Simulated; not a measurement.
Start of a relaxation of Ga(As,N) alloy cell Ga8As7N (zinc blende start), prepared with a machine-learned potential:

```yaml
crystal:
  lattice:
    - [0.00000, 5.60896, 5.60896]
    - [5.60896, 0.00000, 5.60896]
    - [5.60896, 5.60896, 0.00000]
  atoms:
    - { symbol: Ga, position: [0.99842, 0.99842, 0.00473] }
    - { symbol: Ga, position: [0.99842, 0.99842, 0.49842] }
    - { symbol: Ga, position: [0.93575, 0.52142, 0.02142] }
    - { symbol: Ga, position: [0.99842, 0.50473, 0.49842] }
    - { symbol: Ga, position: [0.52142, 0.93575, 0.02142] }
    - { symbol: Ga, position: [0.50473, 0.99842, 0.49842] }
    - { symbol: Ga, position: [0.52142, 0.52142, 0.02142] }
    - { symbol: Ga, position: [0.52142, 0.52142, 0.43575] }
    - { symbol: As, position: [0.13075, 0.13075, 0.11925] }
    - { symbol: As, position: [0.12500, 0.12500, 0.62500] }
    - { symbol: As, position: [0.13075, 0.61925, 0.11925] }
    - { symbol: As, position: [0.13075, 0.61925, 0.63074] }
    - { symbol: As, position: [0.61925, 0.13075, 0.11925] }
    - { symbol: As, position: [0.61925, 0.13075, 0.63074] }
    - { symbol: N, position: [0.62500, 0.62500, 0.12500] }
    - { symbol: As, position: [0.61925, 0.61925, 0.63074] }
```

All values below come from PBE (plane waves to 420 eV, PAW). No spin–orbit coupling. Its k-point mesh 4×4×4, Fermi–Dirac width 0.01 eV.

Held fixed: nothing of the cell; free forces relaxed under 0.03 eV/Å.

Problem. What does it relax into, and how much energy is released?

Solution. The energy falls by 0.425 eV, and the end has space group F-43m, which the start had and the run cannot lower.

```yaml
crystal:
  lattice:
    - [0.00000, 5.60237, 5.60237]
    - [5.60237, 0.00000, 5.60237]
    - [5.60237, 5.60237, 0.00000]
  atoms:
    - { symbol: Ga, position: [0.99895, 0.99895, 0.00314] }
    - { symbol: Ga, position: [0.99895, 0.99895, 0.49895] }
    - { symbol: Ga, position: [0.95585, 0.51472, 0.01472] }
    - { symbol: Ga, position: [0.99895, 0.50314, 0.49895] }
    - { symbol: Ga, position: [0.51472, 0.95585, 0.01472] }
    - { symbol: Ga, position: [0.50314, 0.99895, 0.49895] }
    - { symbol: Ga, position: [0.51472, 0.51472, 0.01472] }
    - { symbol: Ga, position: [0.51472, 0.51472, 0.45585] }
    - { symbol: As, position: [0.12616, 0.12616, 0.12384] }
    - { symbol: As, position: [0.12500, 0.12500, 0.62500] }
    - { symbol: As, position: [0.12616, 0.62384, 0.12384] }
    - { symbol: As, position: [0.12616, 0.62384, 0.62616] }
    - { symbol: As, position: [0.62384, 0.12616, 0.12384] }
    - { symbol: As, position: [0.62384, 0.12616, 0.62616] }
    - { symbol: N, position: [0.62500, 0.62500, 0.12500] }
    - { symbol: As, position: [0.62384, 0.62384, 0.62616] }
```
